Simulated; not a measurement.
Given:

```yaml
crystal:
  lattice:
    - [4.56087, 0.00000, -0.14868]
    - [-2.28044, 3.94983, 0.07434]
    - [-0.24166, 0.00000, 7.41276]
  atoms:
    - { symbol: Mg, position: [0.66232, 0.33545, 0.00076] }
    - { symbol: Mg, position: [0.32687, 0.66455, 0.50076] }
    - { symbol: Te, position: [0.67083, 0.33086, 0.62444] }
    - { symbol: Te, position: [0.33997, 0.66914, 0.12444] }
```

No spin polarisation.

Level of theory: PBEsol (PAW; 420 eV plane waves; spin-orbit coupling left out), earlier PAW set. k-mesh 8×8×5 (Γ-centred); smearing 0.05 eV (Fermi–Dirac).

Predict the band gap, pressure and gap character.

The band gap is 2.24 eV. The pressure (mean of the normal stresses, compression positive) is -0.03 GPa and the gap character is direct at Γ.

With Te present, leaving out spin-orbit coupling can change the band edges. The cells carry an imposed strain or load. No phonon test of stability was made. The cell was made from MgTe in the wurtzite structure (space group P6_3mc, No. 186) by this change: tensor shear ε_xz = −3.26 %.
